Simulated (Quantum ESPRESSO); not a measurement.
## Worked example: self-consistent single point of AuAl2 (P1, 3 atoms in the cell) in Quantum ESPRESSO

Level of theory: PBE, GBRV 1.5 ultrasoft (PBE) pseudopotentials (plane waves; Quantum ESPRESSO 7.5).

Input as run:

```fortran
&CONTROL
   calculation = 'scf'
   prefix = 'AuAl2'
   outdir = './tmp'
   pseudo_dir = './'
   tprnfor = .true.
   tstress = .true.
/
&SYSTEM
   ibrav = 0
   celldm(1) = 8.017428944
   nat = 3
   ntyp = 2
   ecutwfc = 40
   ecutrho = 320
   occupations = 'smearing'
   smearing = 'gaussian'
   degauss = 0.0073499
/
&ELECTRONS
   conv_thr = 1.0d-10
/
ATOMIC_SPECIES
Al    26.9815  al_pbe_v1.uspp.F.UPF
Au   196.9666  au_pbe_v1.uspp.F.UPF
CELL_PARAMETERS {alat}
   0.000000000     0.707106781     0.707106781
   0.707106781     0.000000000     0.707106781
   0.707106781     0.707106781     0.000000000
ATOMIC_POSITIONS {angstrom}
Al    1.467315000    1.500675000    1.508700000
Al    4.492425000    4.511658000    4.491591000
Au    0.040260000   -0.012333000   -0.000291000
K_POINTS {automatic}
8 8 8  0 0 0
```

Output (repeated stretches shortened):

```
     G-vector sticks info
     --------------------
     sticks:   dense  smooth     PW     G-vecs:    dense   smooth      PW
     Sum        1417     703    211                35149    12387    2109

     bravais-lattice index     =            0
     lattice parameter (alat)  =       8.0174  a.u.
     unit-cell volume          =     364.4101 (a.u.)^3
     number of atoms/cell      =            3
     number of atomic types    =            2
     number of electrons       =        17.00
     number of Kohn-Sham states=           13
     kinetic-energy cutoff     =      40.0000  Ry
     charge density cutoff     =     320.0000  Ry
     scf convergence threshold =      1.0E-10
     mixing beta               =       0.7000
     number of iterations used =            8  plain     mixing
     Exchange-correlation= SLA  PW   PBE  PBE
                           (   1   4   3   4   0   0   0)

     crystal axes: (cart. coord. in units of alat)
               a(1) = (   0.000000   0.707107   0.707107 )
               a(2) = (   0.707107   0.000000   0.707107 )
               a(3) = (   0.707107   0.707107   0.000000 )

     reciprocal axes: (cart. coord. in units 2 pi/alat)
               b(1) = ( -0.707107  0.707107  0.707107 )
               b(2) = (  0.707107 -0.707107  0.707107 )
               b(3) = (  0.707107  0.707107 -0.707107 )

     ./al_pbe_v1.uspp.F.UPF
     Pseudo is Ultrasoft + core correction, Zval =  3.0
     Using radial grid of  893 points,  3 beta functions with:
     Q(r) pseudized with  8 coefficients,  rinner =    0.900   0.900   0.900
                                                       0.900   0.900

     ./au_pbe_v1.uspp.F.UPF
     Pseudo is Ultrasoft + core correction, Zval = 11.0
     Using radial grid of  985 points,  7 beta functions with:
     Q(r) pseudized with  6 coefficients,  rinner =    1.900   1.900   1.900
                                                       1.900   1.900   1.900
                                                       1.900

     atomic species   valence    mass     pseudopotential
     Al                3.00    26.98150     Al( 1.00)
     Au               11.00   196.96660     Au( 1.00)

     No symmetry found

   Cartesian axes

     site n.     atom                  positions (alat units)
         1        Al     tau(   1) = (   0.3458495   0.3537125   0.3556040  )
         2        Al     tau(   2) = (   1.0588747   1.0634080   1.0586782  )
         3        Au     tau(   3) = (   0.0094894  -0.0029069  -0.0000686  )

     number of k points=   260  Gaussian smearing, width (Ry)=  0.0073

     Number of k-points >= 100: set verbosity='high' to print them.

     Dense  grid:    35149 G-vectors     FFT dimensions: (  45,  45,  45)

     Smooth grid:    12387 G-vectors     FFT dimensions: (  36,  36,  36)

     Initial potential from superposition of free atoms

     starting charge      16.9949, renormalised to      17.0000

     Self-consistent Calculation

     iteration #  1     ecut=    40.00 Ry     beta= 0.70
     Davidson diagonalization with overlap
     ethr =  1.00E-02,  avg # of iterations =  3.6

     total energy              =    -128.27983005 Ry
     estimated scf accuracy    <       0.39787360 Ry

     iteration #  2     ecut=    40.00 Ry     beta= 0.70
     Davidson diagonalization with overlap
     ethr =  2.34E-03,  avg # of iterations =  2.9

     total energy              =    -128.38529538 Ry
     estimated scf accuracy    <       0.65171160 Ry

     iteration #  3     ecut=    40.00 Ry     beta= 0.70
     Davidson diagonalization with overlap
     ethr =  2.34E-03,  avg # of iterations =  2.0

     total energy              =    -128.49067693 Ry
     estimated scf accuracy    <       0.00600704 Ry

   [... 7 blocks of this kind left out ...]

     iteration # 11     ecut=    40.00 Ry     beta= 0.70
     Davidson diagonalization with overlap
     ethr =  1.64E-11,  avg # of iterations =  1.0

     total energy              =    -128.49574319 Ry
     estimated scf accuracy    <          3.4E-10 Ry

     iteration # 12     ecut=    40.00 Ry     beta= 0.70
     Davidson diagonalization with overlap
     ethr =  1.98E-12,  avg # of iterations =  2.0

     End of self-consistent calculation

     Number of k-points >= 100: set verbosity='high' to print the bands.

     the Fermi energy is     9.6528 ev

!    total energy              =    -128.49574319 Ry
     estimated scf accuracy    <          3.4E-12 Ry
     smearing contrib. (-TS)   =      -0.00042358 Ry
     internal energy E=F+TS    =    -128.49531961 Ry

     The total energy is F=E-TS. E is the sum of the following terms:
     one-electron contribution =      -9.12294860 Ry
     hartree contribution      =      18.68806449 Ry
     xc contribution           =     -70.79935830 Ry
     ewald contribution        =     -67.26107719 Ry

     convergence has been achieved in  12 iterations

     Forces acting on atoms (cartesian axes, Ry/au):

     atom    1 type  1   force =     0.01298316   -0.00211790   -0.00275132
     atom    2 type  1   force =     0.00697157   -0.00462200    0.00270934
     atom    3 type  2   force =    -0.01995473    0.00673991    0.00004199

     Total force =     0.026487     Total SCF correction =     0.000003

          total   stress  (Ry/bohr**3)                   (kbar)     P=       33.73
   0.00022159  -0.00003201   0.00001568           32.60       -4.71        2.31
  -0.00003201   0.00023257   0.00003710           -4.71       34.21        5.46
   0.00001568   0.00003710   0.00023378            2.31        5.46       34.39

   JOB DONE.
```

The run converged in 12 iterations.

The starting cell has typed, rounded lattice constants, without a prior relaxation at this level. Its atoms were displaced at random from the sites of space group no. 225. With a pressure of about 3 GPa the cell is away from its equilibrium volume at this level.

Cost on one core of a shared machine: roughly 70 s.
